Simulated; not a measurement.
The reference is an 8-atom supercell of MgTe in the wurtzite structure (space group P6_3mc, No. 186) at its relaxed geometry.

```
MgTe
1.0
    6.84131    -3.94983     0.00000
    2.28044     3.94983     0.00000
    0.00000     0.00000     7.41276
Mg Te
4 4
Cartesian
  2.28044   1.31661   0.00731
  4.56087  -2.63322   0.00731
  6.84131  -1.31661   3.71370
  2.28044  -1.31661   3.71370
  2.28044   1.31661   4.62714
  4.56087  -2.63322   4.62714
  6.84131  -1.31661   0.92076
  2.28044  -1.31661   0.92076
```

All numbers come from an electronic-structure code, PBEsol, PAW, cutoff 420 eV, no SOC, earlier PAW set.

One neutral defect a cell, atoms relaxed at fixed cell.

One change was made to it. Results:

The largest displacement of a host atom from its site in the perfect cell is 0.26 Å; the pressure stays essentially unchanged (0.0 GPa against 0.1 GPa).

**Question.** What was done to the base?
A. H interstitial (started 2.91 Å from the nearest host atom)
B. O on a Te site, symmetric start
C. Mg on a Te site (antisite), symmetric start
D. Te interstitial (started 2.79 Å from the nearest host atom)

**Answer.** A, H interstitial (started 2.91 Å from the nearest host atom). For comparison, the largest displacement of a host atom from its site in the perfect cell in the other runs: Te interstitial (started 2.79 Å from the nearest host atom) gives 1.25 Å; Mg on a Te site (antisite), symmetric start gives 0.98 Å; O on a Te site, symmetric start gives 0.76 Å.

Other magnetic orders, which the real material may have, were not ruled out. In so small a cell the defect repeats every few ångströms: this is an ordered compound, not a dilute defect. The mesh was chosen for an insulator and is coarse for the gapless case. Defects with a symmetric start kept the site's symmetry and may sit on a saddle; the others started slightly shaken. Seeded moments were not kept for Te interstitial (started 2.79 Å from the nearest host atom), Mg on a Te site (antisite) and O on a Te site.
